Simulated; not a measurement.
A user runs the program on a (100) slab of Pt3Ti (cut from a parent of space group no. 221; 12 atoms in the cell) and asks whether the run is sound. The aim is a self-consistent single point with DFT, PBE, plane waves, PAW files.

Cell that was meant: a = 3.9200 Å, b = 3.9200 Å, c = 23.8000 Å, α = 90.00°, β = 90.00°, γ = 90.00°.

Part of the input:

Input:
```yaml
hamiltonian:
  xc: pbe
  pseudopotentials: { paw: { folder: ./paw }, kind: paw }
efield:
  axis: 1
  dipole_correction: true
scf:
  occupations: { method: cold, width: 0.1 }
output:
  forces: true
  eigenvalues: true
```

Log, with long lists cut:

```
WARN dft: RAYON_NUM_THREADS=1 ignored (pool sized by the plan → 1); use --threads N
Pseudopotentials: kind: paw
   [... lines left out ...]
Bands: 119, of which v1, the nominal top of the filled ones, is band 99 counted from 1 (98 counted from 0)
Symmetry: 1 space group operations
Space group: P1 (ITA 1), of the structure as read, at distance tolerance 7.2e-5 Å
k-points: 13 of 25 (time reversal used)
Initial density: superposition of atomic densities (neutral atoms: chi_scale 0, normalization atom)
Initial wavefunctions: pseudopotential atomic-orbital guess
Eigensolver: davidson
Functional: x = pbe(κ = 0.804, μ = 0.2195149727645171), c = pbe(β = 0.06672455060314922)
SCF iter   1: F=—  HF=-120232.645258 eV  |F-HF|=—  |Δ(HF+E_count)|=         —  Δρ=7.38e-2  dr2=3.17e1  ethr=3.10e-3  p=-0.518 e·Å  D=-2.56e-1 V/Å  ΔV_dip=1.00 eV  dr2_dipole=1.34e-1  V_vac-E_F(+/−)=-4.87/-6.10 eV  ⟨swp⟩=7.1  Hψ=5989  notcnv=0
all-band conjugate gradients solve this SCF's bands
efield: sawtooth ramp at fractional position 0.2003 (placed from the atoms, in the widest stretch of the axis that holds none …
   [... lines left out ...]
WARN: efield: at this solve's end the planar-averaged density reaches 1.01e0 e/Å³ inside the ramp window [0.9452, 0.5554] (bound 1e-5 e/Å³) …
SCF 1 converged in 16 iterations: F = -120227.067438 eV  dr2 = 1.83e-8
the forces of this run sum to 1.460e1 eV/Å along one axis, over √12 times 1.000e-2 eV/Å (the walk's relax.f_tol, or that key's default on a run that moves no …
Stability not checked (fill_not_monotonic)
Free energy (F): -120227.067438 eV
Internal energy: -120227.064483 eV  (E = F + TS)
E sigma→0 (E₀):  -120227.066453 eV
Entropy (-TS):   -0.002955 eV (-0.246 meV/atom)
Fermi energy:    8.294392 eV
   [... lines left out ...]
Levels:          The Fermi level and band energies are counted from a zero that moves with the ramp; work functions are not
   [... lines left out ...]
  atom   7  Pt     1.31158273     0.43628064     0.02699704
  atom   8  Pt     1.32589068     0.22321359     0.61622904
  atom   9  Pt     1.42023292    -0.67649815     0.85502510
  atom  10  Pt     1.80035553     0.31050196     0.09744878
  atom  11  Pt     1.39748448     0.30150251    -0.27392652
  atom  12  Pt     1.22092761    -1.24876493     0.02766790
```

Q: Is this run sound? If not, what is wrong?

A: The run is not sound. The fault is a dipole correction along a periodic direction. The correction puts a jump of the potential into the vacuum, so its axis must be the surface normal. To fix it, set the axis across the vacuum. The run converged in 16 iterations without an error; against the sound input the free energy goes up by 6.0 meV/atom and the largest force goes from 2.127 to 2.171 eV/Å.

The sound input it was made from differs as follows (other fixes are possible):
```diff
-efield:
-  axis: 1
-  dipole_correction: true
+  stress: true
```

With that input, the run converged in 15 iterations: free energy E − TS (on the zero of these files) -120227.1390 eV; Fermi level (on the code's own zero) 8.30 eV; pressure averaged over the cell with its vacuum -0.14 GPa; largest force (vector length) 2.127 eV/Å (DFT, PBE, plane waves, PAW files).

On the sound input: the starting cell has typed, rounded lattice constants, without a prior relaxation at this level. The slab is cut from that crystal, and its faces are unrelaxed. Its atoms were displaced at random. Spin-orbit coupling is off. Spin polarisation is off. Forces in this geometry exceed 1 eV/Å.
